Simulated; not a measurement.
Unnamed-code run on a (110) slab of BP (cut from a parent of space group no. 216; 12 atoms in the cell): self-consistent single point.

Computed with PBE (plane waves, PAW; the unnamed code).

```
CELL_PARAMETERS angstrom
      4.56270     0.00000     0.00000
      0.00000     3.22632     0.00000
      0.00000     0.00000    22.06580
ATOMIC_POSITIONS crystal
  B  0.00000 0.75000 0.39034
  B  0.50000 0.25000 0.31723
  B  0.00000 0.75000 0.53655
  B  0.50000 0.25000 0.46345
  B  0.00000 0.75000 0.68277
  B  0.50000 0.25000 0.60966
  P  0.25000 0.75000 0.31723
  P  0.75000 0.25000 0.39034
  P  0.25000 0.75000 0.46345
  P  0.75000 0.25000 0.53655
  P  0.25000 0.75000 0.60966
  P  0.75000 0.25000 0.68277
```

Reference input (self-consistent single point, DFT, PBE, plane waves, default PAW files): basis.ecutwfc = 420 eV; kpoints.mp_grid.grid = 5 7 1; hamiltonian.xc = pbe; hamiltonian.pseudopotentials = {kind: paw} (the program's default PAW files); scf.occupations.method = fermi_dirac; scf.occupations.width = 0.05 eV. This run's input differs from it in these lines:

Unnamed-code input:
```diff
@@ -19,3 +19,3 @@
 basis:
-  ecutwfc: 420.0 eV
+  ecutwfc: 210.0 eV
 kpoints:
```

Output, abridged:

```
SCF iter   1: F=—  HF=-5464.992458 eV  |F-HF|=—  |Δ(HF+E_count)|=         —  Δρ=1.04e-2  dr2=7.47e-1  ethr=1.77e-3  ⟨swp⟩=9.2  Hψ=2712  notcnv=0  defer=12
all-band conjugate gradients solve this SCF's bands
preconditioner: auto → Resta (q_TF=auto, 1.984 Å⁻¹)
SCF iter   2: F=—  HF=-5464.921141 eV  |F-HF|=—  |Δ(HF+E_count)|=   7.13e-2  Δρ=5.16e-3  dr2=1.78e-1  ethr=1.56e-3  ⟨swp⟩=3.2  Hψ=751  notcnv=0  defer=53
   [... lines left out ...]
SCF iter   5: F=—  HF=-5464.915160 eV  |F-HF|=—  |Δ(HF+E_count)|=   2.73e-4  Δρ=1.41e-4  dr2=1.48e-4  ethr=8.04e-6  ⟨swp⟩=2.8  Hψ=667  notcnv=0  defer=50
SCF iter   6: F=—  HF=-5464.915232 eV  |F-HF|=—  |Δ(HF+E_count)|=   7.26e-5  Δρ=3.85e-5  dr2=8.12e-6  ethr=3.09e-7  ⟨swp⟩=2.2  Hψ=618  notcnv=0  defer=50
SCF iter   7: F=—  HF=-5464.914214 eV  |F-HF|=—  |Δ(HF+E_count)|=   1.02e-3  Δρ=1.44e-5  dr2=9.69e-7  ethr=1.69e-8  ⟨swp⟩=2.1  Hψ=708  notcnv=0  defer=50
SCF iter   8: F=-5464.914214 eV  HF=-5464.914214 eV  |F-HF|=9.15e-8  |Δ(HF+E_count)|=   4.81e-7  Δρ=3.47e-6  dr2=5.81e-8  ethr=2.08e-10  ⟨swp⟩=14.2  Hψ=2835  notcnv=0
SCF 1 converged in 8 iterations: F = -5464.914214 eV  dr2 = 5.81e-8
Free energy (F): -5464.914214 eV
Internal energy: -5464.906050 eV  (E = F + TS)
E sigma→0 (E₀):  -5464.910132 eV
Entropy (-TS):   -0.008164 eV (-0.680 meV/atom)
Fermi energy:    1.197023 eV
--- Forces (eV/Å), atoms counted from 1 ---
  atom   1  B     -0.12345660     0.00000000     0.44087411
  atom   2  B     -1.71832707     0.00000000     2.39158698
  atom   3  B     -0.28057731     0.00000000    -0.02009905
  atom   4  B     -0.28057731     0.00000000     0.02009905
  atom   5  B     -1.71832707     0.00000000    -2.39158698
  atom   6  B     -0.12345660     0.00000000    -0.44087411
  atom   7  P      1.12062579     0.00000000    -1.56957448
  atom   8  P      0.82990719     0.00000000    -1.29352372
  atom   9  P      0.17187290     0.00000000     0.00049467
   [... lines left out ...]
  atom  12  P      1.12062579     0.00000000     1.56957448
--- Stress (GPa, compression-positive) ---
       -1.145038       0.000000       0.000000
        0.000000      -1.556895       0.000000
        0.000000       0.000000      -1.283808
  P = ⅓ Tr σ = -1.3286 GPa (-13.286 kbar)
  The stress holds the Pulay correction. Without it, at fixed plane waves, as pw.x and ABINIT print it: P = -8.5727 GPa
```

The run converged in 8 iterations. Against the reference run the free energy goes up by 385 meV/atom and the largest force goes from 3.051 to 2.945 eV/Å.

The starting cell has typed, rounded lattice constants, without a prior relaxation at this level. The slab is cut from that crystal, and its faces are unrelaxed. Its lattice was rescaled by up to half a per cent. Spin polarisation is off, though cut faces can carry moments. Forces in this geometry exceed 1 eV/Å. The cutoff lies below the one recommended for these files.
